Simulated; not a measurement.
Start of a relaxation of (LiBr)7/(NaCl)7 rock salt (110) superlattice on BaO:

```xyz
28
Lattice="3.9412 0.0000 0.0000 0.0000 5.5737 0.0000 0.0000 0.0000 27.5466" Properties=species:S:1:pos:R:3 pbc="T T T"
Li     0.0000     0.0000     0.0000
Br     0.0000     2.7869     0.0000
Li     1.9706     2.7869     1.9109
Br     1.9706     0.0000     1.9109
Li     0.0000     0.0000     3.8218
Br     0.0000     2.7869     3.8218
Li     1.9706     2.7869     5.7327
Br     1.9706     0.0000     5.7327
Li     0.0000     0.0000     7.6436
Br     0.0000     2.7869     7.6436
Li     1.9706     2.7869     9.5544
Br     1.9706     0.0000     9.5544
Li     0.0000     0.0000    11.4653
Br     0.0000     2.7869    11.4653
Na     1.9706     2.7869    13.4329
Cl     1.9706     0.0000    13.4329
Na     0.0000     0.0000    15.4573
Cl     0.0000     2.7869    15.4573
Na     1.9706     2.7869    17.4816
Cl     1.9706     0.0000    17.4816
Na     0.0000     0.0000    19.5060
Cl     0.0000     2.7869    19.5060
Na     1.9706     2.7869    21.5303
Cl     1.9706     0.0000    21.5303
Na     0.0000     0.0000    23.5547
Cl     0.0000     2.7869    23.5547
Na     1.9706     2.7869    25.5790
Cl     1.9706     0.0000    25.5790
```

Level of theory: PBE (plane waves to 420 eV, PAW). No spin–orbit coupling. Its k-point mesh 6×4×1, Fermi–Dirac width 0.01 eV.

Held fixed: cell quantities a, b, angles; free forces relaxed under 0.02 eV/Å.

Problem. What does it relax into, and how much energy is released?

Solution. The energy falls by 0.102 eV, and the end has space group Pmmm, which the start had and the run cannot lower.

```xyz
28
Lattice="3.9412 0.0000 0.0000 0.0000 5.5737 0.0000 0.0000 0.0000 27.8873" Properties=species:S:1:pos:R:3 pbc="T T T"
Li     0.0000     0.0000    -0.0675
Br     0.0000     2.7869     0.0634
Li     1.9706     2.7869     1.9545
Br     1.9706     0.0000     1.9096
Li     0.0000     0.0000     3.8565
Br     0.0000     2.7869     3.8784
Li     1.9706     2.7869     5.8036
Br     1.9706     0.0000     5.8036
Li     0.0000     0.0000     7.7506
Br     0.0000     2.7869     7.7287
Li     1.9706     2.7869     9.6527
Br     1.9706     0.0000     9.6975
Li     0.0000     0.0000    11.6746
Br     0.0000     2.7869    11.5437
Na     1.9706     2.7869    13.6795
Cl     1.9706     0.0000    13.5392
Na     0.0000     0.0000    15.6256
Cl     0.0000     2.7869    15.6883
Na     1.9706     2.7869    17.7164
Cl     1.9706     0.0000    17.6906
Na     0.0000     0.0000    19.7472
Cl     0.0000     2.7869    19.7472
Na     1.9706     2.7869    21.7781
Cl     1.9706     0.0000    21.8038
Na     0.0000     0.0000    23.8688
Cl     0.0000     2.7869    23.8061
Na     1.9706     2.7869    25.8149
Cl     1.9706     0.0000    25.9553
```
